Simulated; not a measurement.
Amorphous Si₄₅N₆₀, 105 atoms at 2.89 g/cm³, one PBE-relaxed geometry, zone centre. Methods: PBE, scalar-relativistic without spin-orbit coupling; r2SCAN, scalar-relativistic without spin-orbit coupling; HSE06, scalar-relativistic without spin-orbit coupling. Plane waves to 420 eV (r2SCAN 500 eV); exact exchange is cut at the cell's faces. At PBE the levels at the filled edge of the gap are localised (band-tail or defect states), and the nearest spread-out levels lie 2.3 eV apart at the zone centre. The higher rungs were started with moments on some atoms, which died out.

It comes from a melt-quench run on a machine-learned potential (CHGNet), relaxed afterwards by DFT. N atoms were pushed apart under 1.9 Å during the dynamics, to hinder bonds among them. The hot cell started wider than the set density and was brought back towards it in steps. It is the lowest in DFT energy of 2 quenches. It is a model cell: composition and starting density were chosen by hand, and all elements were melted together. No dispersion term was used. A short ab initio anneal came between quench and relaxation. Its density started from a set value of 2.89 and ended at 2.89 g/cm³. The quench (nominally 300 K/ps over its main leg) was far faster than any real one, so the model tends to hold more defects than a real film. A cell of this size samples the disorder only roughly. The volume was held where the preparation left it, at a PBE pressure of -5.2 GPa (tension). Stress components on the final sampling reach 6.2 GPa.

The relaxation ran on the zone centre alone. At PBE the level gap is 1.74 eV on a 2×2×2 Γ-centred mesh, and the spacing at the zone centre alone 1.76 eV.

Q: What zone-centre spacing does r2SCAN give, roughly?

A: 2.15 eV (+0.39 eV against PBE).

Q: What zone-centre spacing does HSE06 give, roughly?

A: 3.00 eV (+1.24 eV against PBE).

The highest filled and the lowest empty state spread over these numbers of atoms (participation numbers): PBE: 4.3 and 35.4; r2SCAN: 4.1 and 34.9; HSE06: 4.1 and 34.0.
